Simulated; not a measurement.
Consider this model of liquid or glassy (it is in mid-quench) Hf$_{18}$O$_{37}$H$_{2}$. The frame is taken from the quench, at a set temperature of 2392 K (mean kinetic temperature of the ramp that ends there 2790 K), run with the CHGNet potential and a short-range wall. O atoms were pushed apart under 1.9 Å during the dynamics, to hinder bonds among them. The volume is set by the preparation, not predicted. It is a model cell: composition and starting density were chosen by hand, and all elements were melted together. The stretch lasted under a few ps.

```
Hf18H2O37
1.0
    8.97223     0.00000     0.00000
    0.00000     8.97223     0.00000
    0.00000     0.00000     8.97223
Hf O H
18 37 2
Direct
  0.58545   0.93711   0.59896
  0.30628   0.22555   0.83277
  0.53792   0.42001   0.01296
  0.62747   0.29163   0.63014
  0.35432   0.58944   0.67469
  0.95085   0.64067   0.51015
  0.23918   0.03490   0.24894
  0.63635   0.59087   0.33546
  0.31179   0.80712   0.97441
  0.28489   0.71339   0.36904
  0.98156   0.05118   0.89990
  0.83441   0.22707   0.21058
  0.77408   0.72003   0.80892
  0.91748   0.87350   0.21058
  0.08933   0.46802   0.03496
  0.98484   0.97911   0.58076
  0.60246   0.97421   0.05839
  0.21432   0.37021   0.39725
  0.24138   0.98340   0.90315
  0.79128   0.83031   0.57659
  0.86284   0.53753   0.96045
  0.37155   0.78528   0.74495
  0.87143   0.63137   0.31295
  0.71603   0.31549   0.83584
  0.62938   0.92164   0.82372
  0.49419   0.12614   0.64567
  0.46592   0.40621   0.75543
  0.16284   0.49147   0.23667
  0.50662   0.14429   0.94911
  0.81908   0.12584   0.58716
  0.66341   0.41752   0.45705
  0.68424   0.79640   0.16816
  0.58317   0.62708   0.91025
  0.03244   0.23965   0.34336
  0.00100   0.85381   0.40146
  0.33946   0.34586   0.01235
  0.05845   0.03487   0.12882
  0.31977   0.20910   0.36691
  0.46142   0.58334   0.16032
  0.05681   0.11816   0.70429
  0.21715   0.61250   0.90753
  0.10395   0.26197   0.98278
  0.40168   0.93702   0.16837
  0.00443   0.84609   0.74646
  0.74230   0.02828   0.27095
  0.17447   0.78740   0.16971
  0.30523   0.91544   0.44668
  0.91102   0.81944   0.96492
  0.54842   0.75558   0.49630
  0.67674   0.36480   0.18739
  0.82463   0.54875   0.65298
  0.81087   0.13080   0.01832
  0.41112   0.52665   0.44551
  0.22124   0.34388   0.65070
  0.17205   0.60305   0.52581
  0.44891   0.68287   0.15340
  0.80123   0.40357   0.84401
```

All values below come from PBE, scalar-relativistic without spin-orbit coupling (plane waves to 420 eV, PAW). Sampling: the zone centre alone; Fermi-Dirac width 0.1 eV; no spin polarisation.

Problem. What static pressure (without the ions' kinetic part) does the frame have on this sampling and cutoff?

Solution. 6.95 GPa

Problem. List the forces that the calculation returns.

Solution. 
| atom | Fx | Fy | Fz |
|---|---|---|---|
| Hf1 | 1.66 | 0.15 | 2.09 |
| Hf2 | -0.36 | -1.34 | -1.80 |
| Hf3 | 3.45 | -0.11 | -4.20 |
| Hf4 | 3.38 | 0.45 | 1.87 |
| Hf5 | 0.04 | -3.44 | 1.43 |
| Hf6 | -1.76 | 1.63 | 1.89 |
| Hf7 | -0.87 | 1.98 | 3.59 |
| Hf8 | -0.20 | 0.71 | 0.18 |
| Hf9 | -0.29 | -2.62 | -2.31 |
| Hf10 | 0.83 | 0.65 | -1.81 |
| Hf11 | 1.83 | -1.87 | 0.77 |
| Hf12 | 1.88 | -1.63 | 2.04 |
| Hf13 | 1.25 | -1.41 | 2.81 |
| Hf14 | -3.79 | -2.94 | -4.53 |
| Hf15 | -1.21 | 2.56 | -3.28 |
| Hf16 | -2.96 | -0.12 | -2.43 |
| Hf17 | 2.87 | 2.39 | -1.17 |
| Hf18 | -2.61 | 0.77 | 6.90 |
| O19 | -1.73 | 3.41 | -0.28 |
| O20 | 0.24 | -0.80 | 0.56 |
| O21 | 2.77 | -1.11 | 0.34 |
| O22 | 0.55 | 1.38 | 0.03 |
| O23 | -1.25 | -1.05 | -0.71 |
| O24 | 1.64 | 2.46 | 0.13 |
| O25 | 0.98 | -1.65 | 0.30 |
| O26 | -2.50 | 0.47 | -0.34 |
| O27 | 0.04 | 0.19 | 0.56 |
| O28 | -0.44 | 2.90 | -1.56 |
| O29 | -0.73 | 0.50 | 0.91 |
| O30 | -4.03 | 0.39 | -0.23 |
| O31 | 0.83 | -0.29 | -0.37 |
| O32 | -0.27 | -1.59 | 0.50 |
| O33 | -0.45 | 0.17 | -0.47 |
| O34 | -1.25 | 0.12 | -0.59 |
| O35 | 3.22 | -0.80 | 0.18 |
| O36 | -1.01 | 1.60 | 1.24 |
| O37 | -2.14 | -0.11 | 0.35 |
| O38 | 4.24 | -5.04 | -2.58 |
| O39 | -0.16 | -3.18 | 2.66 |
| O40 | 3.68 | 4.43 | 4.10 |
| O41 | -0.35 | -0.94 | -0.12 |
| O42 | -1.76 | -1.50 | -1.68 |
| O43 | 3.99 | -1.85 | -2.55 |
| O44 | 0.29 | -0.83 | -1.27 |
| O45 | 0.75 | 1.85 | 0.06 |
| O46 | 0.46 | -0.54 | 1.11 |
| O47 | -1.45 | 0.10 | -0.86 |
| O48 | -0.94 | 2.26 | 3.37 |
| O49 | -1.45 | -3.31 | -3.25 |
| O50 | -1.63 | 1.80 | -0.51 |
| O51 | 0.29 | 0.49 | 0.58 |
| O52 | -0.87 | -0.83 | -0.47 |
| O53 | -0.85 | 0.52 | -0.60 |
| O54 | 0.31 | 1.10 | -0.44 |
| O55 | -1.27 | 0.93 | 0.39 |
| H56 | 0.62 | 4.06 | -1.04 |
| H57 | -1.53 | -1.48 | 0.50 |
(forces in eV/Å)
